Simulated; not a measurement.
## HfN: response to strain and stress

The reference is HfN in the rock salt structure (space group Fm-3m, No. 225; relaxed with 0.1 eV smearing).

```
HfN
1.0
    0.00000     2.27408     2.27408
    2.27408     0.00000     2.27408
    2.27408     2.27408     0.00000
N Hf
1 1
Cartesian
  0.00000   0.00000   0.00000
  2.27408   2.27408   2.27408
```

Cartesian axes are those of the cell as printed.

Strains are applied to the cell and any free atomic positions relax; under stress the whole cell relaxes.

Calculations: PBE (PAW, no SOC).

Candidates:
(a) uniaxial stress, 2 GPa tension along x
(b) uniaxial strain ε_zz = +3.38 %
(c) isotropic strain +2.68 %
(d) isotropic strain +1.35 %
(e) isotropic strain −3.79 %

Notes on the quantities. energy relative to the base: free energy F.

Task: Order them by energy relative to the base, lowest first.

Result: (a) uniaxial stress, 2 GPa tension along x (+0.3 meV/atom), (d) isotropic strain +1.35 % (+15 meV/atom), (b) uniaxial strain ε_zz = +3.38 % (+21 meV/atom), (c) isotropic strain +2.68 % (+57 meV/atom), (e) isotropic strain −3.79 % (+142 meV/atom)

Stability under load was not tested beyond the relaxation. The final runs are not spin-polarised. An odd electron count without spin: HfN.
